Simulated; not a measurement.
Cell and atoms of amorphous Si₁₈O₂₆C₁₂H₂₄:

```xyz
80
Lattice="9.7250 0.1733 -0.0524 0.1733 11.4642 0.2000 -0.0524 0.2000 10.8282" Properties=species:S:1:pos:R:3 pbc="T T T"
Si     7.9569     9.8264     0.7797
Si     4.1264    11.4435    10.0167
Si     8.1592     4.1549     9.2215
Si     8.9508    10.7825     7.2131
Si     2.2712    10.1095     7.8256
Si     4.6496     2.7358     8.8091
Si     4.8166     8.2195     5.5557
Si     3.5401    10.5601     5.8314
Si     4.2786     6.4492     1.6354
Si     9.3033     3.3901     6.4358
Si     5.6595     9.0219     2.7068
Si     3.0453     4.7456    10.2978
Si     8.5212     7.3740     8.5837
Si     6.3231     7.0370     7.8075
Si     6.3911     0.5869     8.3610
Si     4.9505     1.8564     6.0914
Si     1.3909     6.9779     4.2823
Si     7.5858     2.9388     4.7999
O      4.4482     4.1160     9.6084
O      6.2176     2.1629     8.8961
O      5.8291     8.5223     4.2566
O      3.3226     5.7905     2.8068
O      1.9541     6.3769     5.7221
O      2.9857     1.6086     4.1509
O      1.1727     9.7635     1.4193
O      6.1271     5.6419     6.9459
O      5.8819     8.3254     6.8546
O      0.7967    10.8336     7.8241
O      7.6117     2.9683     3.1917
O      4.6333     8.0422     1.8898
O      8.6430     3.2994    10.5965
O      4.3098     2.8797     7.2003
O      1.0152    10.8514     4.3175
O      8.7262     2.0172     5.6220
O      5.6523     0.5832     6.8725
O      3.0852    10.5064     9.1881
O      8.1607     4.3201     5.5768
O      6.0398     2.6161     5.1515
O      8.1051    11.5956     8.4469
O      3.6928     1.5605     9.4354
O      5.6857    11.0917     9.5581
O      1.6155     1.2374     0.6666
O      9.0690     3.3741     8.0419
O      7.1271     9.0040     1.9846
C      8.4555     2.8548     2.1084
C      7.9568     3.2557     0.9212
C      0.0330     2.0889     2.3895
C      1.2317     6.2681     1.5569
C      9.7515    10.0003     1.4706
C      0.8528     1.6575     1.4407
C      3.5443     1.0504     5.0783
C      1.9684    10.5717     4.9014
C      9.2769     7.4048     4.3870
C      1.8790     5.8219     2.8236
C      1.8410     6.5878     0.3987
C      3.2349     6.5107    10.8921
H      9.5460     6.5385     7.8769
H      8.6433     7.1899    10.0595
H      2.9043     6.6090     5.8466
H      1.9689     4.6768     9.2663
H      3.6046     7.1667    10.0934
H      1.5396     4.7994     3.0786
H      6.9533     3.6765     0.8490
H      9.0600     8.1191     5.1945
H      1.1736     7.1941    10.4214
H      4.0265    10.9814     0.6232
H      2.7469     3.7089     0.6458
H      0.3886     1.8980     3.4025
H      8.7640     6.4639     4.6228
H      0.1479     6.4057     1.6208
H      7.7234    11.3046     1.0743
H      2.0926     8.2661     3.9605
H      8.8287     7.8125     3.4717
H      5.5503     5.6768     1.6815
H      2.0989     8.6283     7.8469
H      5.3810     6.9492     8.9555
H      0.9788     3.5364     6.1684
H      6.8758     5.3222     6.3986
H      5.0989    10.3951     2.6902
H      8.9198     8.8138     8.2765
```

Method: PBE, scalar-relativistic without spin-orbit coupling (plane waves to 420 eV, PAW).

Preparation: random packing, a CHGNet melt and quench, and a DFT relaxation. O atoms were pushed apart under 1.9 Å during the dynamics, to hinder bonds among them. The hot cell started wider than the set density and was brought back towards it in steps. It is the lowest in DFT energy of 2 quenches. It is a model cell: composition and starting density were chosen by hand, and all elements were melted together. No dispersion term was used. Its density started from a set value of 1.50 and ended at 1.50 g/cm³. Cooling (nominally 340 K/ps over its main leg) ran many orders faster than in experiment, which tends to leave more defects and strain. A cell of this size samples the disorder only roughly. The volume was held where the preparation left it and the shape relaxed, at a PBE pressure of 0.6 GPa. Stress components on the final sampling reach 0.7 GPa.

Neighbours within Si-Si 2.60 Å, Si-O 1.92 Å, Si-C 2.19 Å, Si-H 1.74 Å, O-O 1.58 Å, O-C 1.62 Å, O-H 1.18 Å, C-C 1.78 Å, C-H 1.32 Å, H-H 0.90 Å count as bonded. Two cations that share two anions don't count as bonded, nor two that share one unless they lie closer than Si-Si 2.38 Å, Si-C 2.00 Å, C-C 1.63 Å.

**Question.** Give the coordination numbers, mean bond lengths and angles.

**Answer.** 
| Property | Value |
|---|---|
| Mean coordination of Si | 3.56 (3 with 2, 2 with 3, 13 with 4) |
| Mean coordination of O | 1.85 (4 with 1, 22 with 2) |
| Mean coordination of C | 3.00 (3 with 2, 6 with 3, 3 with 4) |
| Mean coordination of H | 1.00 (24 with 1) |
| Mean Si-O bond | 1.656 Å (spread 0.026 Å, 39 counted) |
| Mean Si-H bond | 1.493 Å (spread 0.017 Å, 13 counted) |
| Mean C-C bond | 1.412 Å (spread 0.074 Å, 6 counted) |
| Mean C-H bond | 1.096 Å (spread 0.005 Å, 9 counted) |
| Bond angle at Si | mean 108.4°, spread 6.2° |
| Bond angle at O | mean 127.3°, spread 15.8° |
| Bond angle at C | mean 118.5°, spread 15.2° |

**Question.** List the pairs of like atoms that count as bonded by the rules above.

**Answer.** Si5-Si8 (2.41 Å), Si13-Si14 (2.36 Å), C45-C47 (1.45 Å), C45-C46 (1.35 Å), C47-C50 (1.33 Å), C48-C55 (1.35 Å), C48-C54 (1.49 Å), C55-C56 (1.51 Å).
